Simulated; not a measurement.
**Na₂S: S → Te**

Take Na2S in the anti-CdI2 type structure (space group P-3m1, No. 164; a = 4.297 Å, c = 4.064 Å) as the base.

One thing is altered: Te takes the place of S on all its sites; the structure is relaxed again.

Calculations: PBEsol-D3(BJ) (PAW, without spin-orbit coupling). k-mesh 8×8×8 (Γ-centred); smearing 0.05 eV (Fermi–Dirac), for the changed cell.

```tsv
quantity	base	changed	shift
volume per atom	21.66 Å³	28.16 Å³	+6.50 Å³
density	1.99 g/cm³	3.41 g/cm³	+1.42 g/cm³
lattice parameter a	4.297 Å	4.777 Å	+0.480 Å
c/a ratio	0.946	0.895	-0.051
shortest interatomic distance	2.694 Å	3.018 Å	+0.324 Å
band gap	1.30 eV	0.64 eV	-0.67 eV
gap character	indirect, K → Γ	indirect, K → Γ	–
width of the top valence band	1.61 eV	2.11 eV	+0.50 eV
electron mass (principal values)	0.19, 0.26, 0.26 mₑ	0.12, 0.17, 0.17 mₑ	–
```

Final structure:

```
CELL_PARAMETERS angstrom
      4.77697     0.00000     0.00000
     -2.38848     4.13697     0.00000
      0.00000     0.00000     4.27475
ATOMIC_POSITIONS crystal
  Te 0.00000 0.00000 0.00000
  Na 0.33333 0.66667 0.28676
  Na 0.66667 0.33333 0.71324
```

Cost of the whole job for the changed cell (relaxation, final SCF and bands): around 40 core-seconds (rough).

Spin-orbit coupling is missing from the scalar runs, and it is large for Te. Effective masses come from finite differences of ±0.01 Å⁻¹. One number stands for values within 4 % of each other. A substituted structure can be a hypothetical phase: it was relaxed in the symmetry of its start and not tested for stability. The base is a generated model structure; Na2S need not exist in this form.
